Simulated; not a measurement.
Data:

```
CELL_PARAMETERS angstrom
      2.90105     0.00000     0.00000
     -1.45052     2.51238     0.00000
      0.00000     0.00000    10.46633
ATOMIC_POSITIONS crystal
  Li 0.00000 0.00000 0.00000
  Li 0.00000 0.00000 0.50000
  Nb 0.33333 0.66667 0.75000
  Nb 0.66667 0.33333 0.25000
  O  0.33333 0.66667 0.12422
  O  0.66667 0.33333 0.87578
  O  0.66667 0.33333 0.62422
  O  0.33333 0.66667 0.37578
```

A single point on LiNbO2 with a change (pressure −2 GPa), its geometry relaxed with PBEsol.

The values are results of PBEsol (PAW, noncollinear with spin-orbit coupling), not measurements. k-mesh 13×13×4 (Γ-centred); smearing 0.05 eV (Fermi–Dirac).

Problem. Predict the gap character and band gap.

Solution. The gap character is direct at Γ and the band gap comes out as 1.60 eV.

Single points use the geometry relaxed with PBEsol. Load acts through the strain it causes; cell and atoms are relaxed under it. Stability against distortions was not tested. The cell was made from LiNbO2 (space group P6_3/mmc, No. 194) by this change: pressure −2 GPa.
